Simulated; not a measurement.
A structure of (Pb,Sn)Se alloy cell Pb5Sn3Se8 (rock salt start) off equilibrium:

```xyz
32
Lattice="-6.1537 6.1537 6.1536 6.1537 -6.1538 6.1538 6.1536 6.1538 -6.1538" Properties=species:S:1:pos:R:3 pbc="T T T"
Pb     6.1583     3.0824    -3.0766
Pb     6.1582     0.0059     0.0001
Pb     6.1489    -3.0824     3.0874
Pb     3.0813     6.1669    -3.0772
Sn    -0.0034     0.0037     0.0000
Pb     3.0720     3.0812     0.0089
Pb     3.0723     0.0039     3.0857
Sn     6.1563     3.0801     3.0767
Sn     3.0798    -3.0738     6.1595
Sn    -0.0027     6.1500     0.0000
Sn    -0.0028     3.0736     3.0699
Pb     3.0813     6.1497     3.0770
Sn     0.0026    -0.0035     6.1537
Pb     3.0818     3.0719     6.1448
Pb    -3.0813     6.1405     3.0678
Pb    -3.0819     3.0725     6.1447
Se     3.0768    -0.0181     6.1536
Se    -3.0770     3.0769     3.0584
Se     3.0768     6.1539    -0.0001
Se     0.0000     3.0569     6.1349
Se     3.0770     3.0768     3.0770
Se    -0.0001    -0.0189     9.2309
Se     0.0000     9.2309    -0.0181
Se     3.0567    -0.0002     0.0000
Se    -0.0001     6.1353     3.0565
Se     3.0762    -3.0769     3.0943
Se     9.2515     0.0177     0.0000
Se    -0.0179     3.0766     0.0191
Se     3.0773     3.0769    -3.0770
Se     0.0001     0.0180     3.0765
Se     6.1714     3.0961     0.0181
Se     6.1536     0.0190     3.0971
```

Calculation: PBE (plane waves to 420 eV, PAW). No spin–orbit coupling. Its k-point mesh 3×3×3, Fermi–Dirac width 0.01 eV.

### Question
What forces act on the atoms (eV/Å, in the order given), and what is the pressure?

### Answer
| atom | Fx | Fy | Fz |
|---|---|---|---|
| Pb1 | -0.017 | -0.013 | -0.002 |
| Pb2 | -0.013 | -0.016 | 0.000 |
| Pb3 | 0.016 | 0.014 | -0.026 |
| Pb4 | -0.012 | -0.039 | 0.000 |
| Sn5 | 0.010 | -0.008 | 0.001 |
| Pb6 | 0.010 | -0.014 | -0.028 |
| Pb7 | 0.013 | -0.012 | -0.026 |
| Sn8 | -0.005 | -0.009 | 0.001 |
| Sn9 | -0.006 | -0.007 | -0.013 |
| Sn10 | 0.005 | 0.007 | 0.001 |
| Sn11 | 0.004 | 0.009 | 0.018 |
| Pb12 | -0.013 | 0.011 | -0.001 |
| Sn13 | -0.005 | 0.012 | 0.000 |
| Pb14 | -0.015 | 0.011 | 0.029 |
| Pb15 | 0.013 | 0.038 | 0.024 |
| Pb16 | 0.015 | 0.014 | 0.021 |
| Se17 | 0.001 | -0.095 | 0.000 |
| Se18 | 0.000 | 0.000 | -0.096 |
| Se19 | 0.000 | -0.002 | 0.000 |
| Se20 | 0.000 | -0.085 | -0.086 |
| Se21 | 0.000 | 0.000 | -0.002 |
| Se22 | 0.000 | -0.090 | -0.001 |
| Se23 | 0.000 | -0.001 | -0.092 |
| Se24 | -0.083 | 0.001 | 0.000 |
| Se25 | 0.001 | -0.090 | -0.085 |
| Se26 | 0.003 | 0.000 | 0.092 |
| Se27 | 0.084 | 0.092 | 0.000 |
| Se28 | -0.094 | 0.001 | 0.091 |
| Se29 | -0.003 | 0.000 | 0.001 |
| Se30 | 0.000 | 0.093 | 0.001 |
| Se31 | 0.091 | 0.088 | 0.093 |
| Se32 | 0.000 | 0.087 | 0.084 |

Pressure: 0.25 GPa.
